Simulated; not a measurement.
CdS in the zinc blende type, held in plane at the (001) lattices named and relaxed along the normal at PBE; compressive side. Left out are strains over 5 %, unequal in-plane strains and gaps under 0.1 eV.

Values marked by level come from PBE (plane waves to 420 eV, PAW); HSE06 (plane waves to 420 eV, PAW). Geometries and values that name no level are of the first. Scalar-relativistic, without spin–orbit coupling; in CdS, whose valence edge is mostly of sulfur, it moves the edges only slightly. HSE06 ran on meshes of its own (5×5×3, 5×5×4); its edges and gaps are taken over the mesh and over extra points off it, mostly where PBE has its edges.

```tsv
in-plane lattice of	in-plane strain (%)	HSE06 gap (eV)
BeTe	-4.410	1.98
MgS	-3.840	1.99
AlAs	-3.310	2.00
ZnSe	-3.250	2.00
Ge	-2.680	2.01
CdS -1 %	-1.000	2.04
```

Problem. Does y = a + b x describe these rows, with x the second column and y the third?

Solution. Yes, within the rounding of the gaps. The gap falls steadily with compression, from 2.04 eV at -1.000 % to 1.98 eV at -4.410 %, and no row departs from a straight line by more than the rounding. As the values span 0.06 eV only, a slight curvature can't be ruled out.
